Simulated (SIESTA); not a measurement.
Worked example: self-consistent single point of a sheet of PtSe2 (3 atoms in the cell) in SIESTA.

Computed with GGA PBE, numerical atomic orbitals DZP, PseudoDojo PBE standard norm-conserving potentials (rewritten from UPF to PSML) (SIESTA).

The change in words: atoms moved at random. Reference geometry:
```yaml
crystal:
  lattice:
    - [3.61926, 0.00000, 0.00000]
    - [-1.80963, 3.13437, 0.00000]
    - [0.00000, 0.00000, 16.98204]
  atoms:
    - { symbol: Pt, position: [0.00000, 0.00000, 0.50000] }
    - { symbol: Se, position: [0.33333, 0.66667, 0.58780] }
    - { symbol: Se, position: [0.66667, 0.33333, 0.41220] }
```

Reference input (self-consistent single point, DFT, GGA PBE, numerical atomic orbitals DZP, PseudoDojo PBE standard norm-conserving potentials (rewritten from UPF to PSML)): XC.functional = GGA; XC.authors = PBE; potentials = PseudoDojo PBE standard; PAO.BasisSize = DZP; PAO.EnergyShift = 0.01 Ry; MeshCutoff = 300 Ry; kgrid.MonkhorstPack = 9 9 1; OccupationFunction = MP; OccupationMPOrder = 0; ElectronicTemperature = 0.136 eV; MaxSCFIterations = 150; SCF.Mixer.Method = Pulay. This run's input differs from it in these lines:

```diff
@@ -18,5 +18,5 @@
 %block AtomicCoordinatesAndAtomicSpecies
-     0.000000000    0.000000000    8.491019000  1
-    -0.000001810    2.089579711    9.982041936  2
-     1.809629810    1.044788289    6.999996064  2
+     0.013554114   -0.062938109    8.526035962  1
+    -0.003047414    2.109993850    9.911277784  2
+     1.799121300    1.087312259    7.035743254  2
 %endblock AtomicCoordinatesAndAtomicSpecies
```

Log, with long lists cut:

```
        iscf     Eharris(eV)        E_KS(eV)     FreeEng(eV)     dDmax    Ef(eV) dHmax(eV)
   scf:    1   -10084.061182   -10127.694676   -10127.694676  0.642769 -1.133897 33.387952
   scf:    2   -10150.323915   -10147.361429   -10147.361429  0.434998 -3.756046  3.407161
   scf:    3   -10146.581440   -10147.406039   -10147.406039  0.105661 -3.743995  3.525048
   scf:    4   -10147.735275   -10147.698010   -10147.698010  0.062886 -3.746677  0.931023
   scf:    5   -10147.800359   -10147.760916   -10147.760916  0.080278 -3.785878  0.278663
   [... 3 lines left out ...]
   scf:    9   -10147.762916   -10147.762929   -10147.762929  0.000650 -3.813029  0.009732
   scf:   10   -10147.762930   -10147.762932   -10147.762932  0.000325 -3.813587  0.002539
   scf:   11   -10147.762932   -10147.762932   -10147.762932  0.000087 -3.813553  0.001194
   scf:   12   -10147.762932   -10147.762932   -10147.762932  0.000027 -3.813608  0.000009
SCF Convergence by DM+H criterion
max |DM_out - DM_in|         :     0.0000273244
max |H_out - H_in|      (eV) :     0.0000087673
SCF cycle converged after 12 iterations

Using DM_out to compute the final energy and forces

siesta: E_KS(eV) =           -10147.7629

siesta: E_KS - E_eggbox =    -10147.7629

siesta: Atomic forces (eV/Ang):
     1   -0.357684    1.695047   -0.906164
     2    0.193713   -0.785997    0.539679
     3    0.168447   -0.907155    0.372199
   Tot    0.004476    0.001895    0.005713
   Max    1.695047
   Res    0.799907    sqrt( Sum f_i^2 / 3N )
   Max    1.695047    constrained

Stress tensor Voigt[x,y,z,yz,xz,xy] (kbar):      -20.65      -21.09       -1.97       -2.22       -0.13        0.29
(Free)E + p*V (eV/cell)   -10146.0113
Target enthalpy (eV/cell)   -10147.7629

   [... lines left out ...]
siesta: FreeEng =    -10147.762932
siesta: Cell volume =        192.645601 Ang**3
siesta:          14.56790196         20.84827323  kBar
   [... lines left out ...]

              0.029   0.043

mulliken: Qtot =       50.000

Mulliken Atomic Populations:
Atom #   charge [q] valence [e]  Species
     1    -0.390295   18.390295  Pt
     2     0.180326   15.819674  Se
     3     0.209969   15.790031  Se
 Total    -0.000000

siesta: Electric dipole (a.u.)  =   -0.000000    0.000000    0.003999
siesta: Electric dipole (Debye) =   -0.000000    0.000000    0.010164
```

The run converged in 12 iterations. Against the reference run the free energy rises by 24.3 meV/atom, the largest force goes from 0.615 to 1.955 eV/Å and the gap on the mesh goes from 0.895 to 0.988 eV.

The starting cell was generated: these elements placed on a structure prototype, without a prior relaxation; it need not be a known phase or ordering of this composition. Its lattice was rescaled in the plane by a random factor within 2.5 % of one. For this run, on top of that: atoms moved at random. Spin-orbit coupling is off. Values carry the incompleteness of an atom-centred basis. Forces in this geometry exceed 1 eV/Å.
